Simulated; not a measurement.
Base system: AlN in the wurtzite structure (space group P6_3mc, No. 186; a = 3.130 Å, c = 5.018 Å).

Method: PBE, without spin-orbit coupling.

For the base:

| Property | Value |
|---|---|
| Electron mass at Γ | 0.28 mₑ along c, 0.30 mₑ across |
| Valence-band top at Γ | 0.00, -0.20, -0.20 eV |

It is then changed as follows: every lattice vector is stretched by 1.80 %, atoms relaxed at fixed cell.

Task: Estimate the effect on the electron mass and valence-band top at Γ.

Result: The electron mass at Γ falls from 0.28 to 0.26 mₑ along c and from 0.30 to 0.27 mₑ across; the valence-band top at Γ (three highest levels, from the VBM) changes from 0.00, -0.20, -0.20 eV to 0.00, -0.18, -0.18 eV.

The levels and masses belong to the bands next to the band gap. The cells carry an imposed strain or load. Effective masses come from finite differences of ±0.01 Å⁻¹. No phonon test of stability was made.
